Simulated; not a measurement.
An input (PBEsol, PAW, cutoff 420 eV, no spin-orbit coupling, earlier PAW set):

Input:
```yaml
crystal:
  lattice:
    - [-1.636104511, 1.636104511, 1.636104511]
    - [1.636104511, -1.636104511, 1.636104511]
    - [1.636104511, 1.636104511, -1.636104511]
  atoms:
    - { symbol: Nb, position: [0, 0, 0] }
basis: { ecutwfc: 420, ecutrho_ratio: 4, xc_grid: 2, fft_grid_basis: typed }
kpoints: { mp_grid: { grid: [19, 19, 19] } }
hamiltonian:
  xc: pbesol
  dispersion: none
  pseudopotentials: { paw: { folder: ./paw }, kind: paw }
scf: { occupations: { method: fermi_dirac, width: 0.05 } }
relax: { f_tol: 0.01, max_steps: 60, cell: { stress_tol: 0.02, p_target: 0.3 } }
output: { forces: true, stress: true }
checkpoint: { write: state.ck, write_every: 1000 }
```

Question: Which symmetry and how many k-points will the program report, and about how many plane waves at Γ?

Answer: Space group Im-3m (ITA 229) with 48 operations, k-points 220 of 6859, and 321 plane waves at Γ.

Load acts through the strain it causes; cell and atoms are relaxed under it. No phonon test of stability was made. All final runs are without spin polarisation. The cell was made from Nb in the bcc (W type) structure (space group Im-3m, No. 229) by this change: pressure 0.3 GPa.
